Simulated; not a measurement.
# A computed series for ZrO2: response to strain

Base system: ZrO₂ (space group Pca2_1, No. 29; a = 5.324 Å, b = 5.098 Å, c = 5.128 Å).

Strains are applied to the cell and any free atomic positions relax.

Level of theory: PBE (PAW, no spin-orbit coupling).

Computed cases, in order: isotropic strain −2.92 %; isotropic strain −0.45 %; the unstrained base; isotropic strain +0.30 %; isotropic strain +0.45 %.

Q: Between which two neighbouring cases does the gap turn between direct and indirect?

A: Between isotropic strain −2.92 % (4.02 eV, direct at Y) and isotropic strain −0.45 % (3.87 eV, indirect, Γ → Y). The whole series: isotropic strain −2.92 %: 4.02 eV, direct at Y; isotropic strain −0.45 %: 3.87 eV, indirect, Γ → Y; the unstrained base: 3.86 eV, indirect, Γ → Y; isotropic strain +0.30 %: 3.85 eV, indirect, Γ → k = (0.200, 0.400, 0.400) in the run's primitive reciprocal basis; isotropic strain +0.45 %: 3.85 eV, indirect, Γ → k = (0.200, 0.400, 0.400) in the run's primitive reciprocal basis.

Stability against distortions was not tested. This is not the structure that ZrO2 has at room temperature and ambient pressure.
